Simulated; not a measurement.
Response to strain in MgTe

Take MgTe in the wurtzite structure (space group P6_3mc, No. 186; a = 4.509 Å, c = 7.338 Å) as the base. Axes: x lies along a and z along c of the hexagonal cell.

Strains are applied to the cell and any free atomic positions relax.

Level of theory: plane-wave PAW DFT at the LDA level (unnamed code 420 eV), spin-orbit coupling left out.

Candidates:
(a) uniaxial strain ε_zz = −0.60 %
(b) uniaxial strain ε_zz = −3.00 %
(c) uniaxial strain ε_zz = −2.40 %

Notes on the quantities. energy relative to the base: free energy F.

### Question
Order them by energy relative to the base, lowest first.

### Answer
(a) uniaxial strain ε_zz = −0.60 % (+0.2 meV/atom), (c) uniaxial strain ε_zz = −2.40 % (+3.5 meV/atom), (b) uniaxial strain ε_zz = −3.00 % (+5.5 meV/atom)

Stability against distortions was not tested.
